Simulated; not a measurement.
Step by step: reaction energy

This concerns the reaction energy. Reaction: 1/2 AlSi11H3O25 (P1) + H2O (gas) → 1/2 AlSi11H7O27 (P1). A negative value means that the right-hand side lies lower.

AlSi11H7O27 (P1), 46 atoms in the cell: the acid zeolite chabazite, HAlSi11O24, with three H2O per cell; this is a structure built by hand that this text hasn't matched to a measured one. Conventional cell: a = 9.2926 Å, b = 9.3034 Å, c = 9.3517 Å, α = 96.24°, β = 96.75°, γ = 96.40°.

AlSi11H3O25 (P1), 40 atoms in the cell: the same zeolite with one H2O per cell, so that the reaction is the uptake of further water; this is a structure built by hand that this text hasn't matched to a measured one. Conventional cell: a = 9.328 Å, b = 9.355 Å, c = 9.386 Å, α = 94.95°, β = 94.95°, γ = 94.89°.

Setting: static, neutral cells (PAW) whose structures rest at the PBE+D3(BJ) level. The program runs with its PAW set soft_1. Other levels take these structures, unless marked own geometry. The lattices are those relaxed with PBE+D3(BJ), so at other levels the solids can be strained, which adds to the spread. Larger cells are relaxed from a start prepared with the learned potential CHGNet, on a coarser mesh till forces fall under 0.03 eV/Å, which some starts already meet. Space groups of crystals are read within 0.01 Å.

Total energies of the cells in eV, at zero smearing width. They compare only within one column; the weights balance every element.

```tsv
cell	atoms	weight	r2SCAN+D4	r2SCAN+D4 (own geometry)
AlSi11H7O27 (P1)	46	+1	-23082.54385	-23082.71126
AlSi11H3O25 (P1)	40	−1	-21880.26750	-21880.41939
H2O (gas)	3	−2	-600.37064	-600.37520
```

r2SCAN+D4: (-23082.54385) − (-21880.26750) − 2 × (-600.37064) = -1.535 eV; dividing by 2 gives -0.77 eV.

r2SCAN+D4 (own geometry): (-23082.71126) − (-21880.41939) − 2 × (-600.37520) = -1.541 eV; dividing by 2 gives -0.77 eV.

What follows from the r2SCAN+D4 value: Per mole of the reaction as written, -0.768 eV × 96.485 = -74.1 kJ.
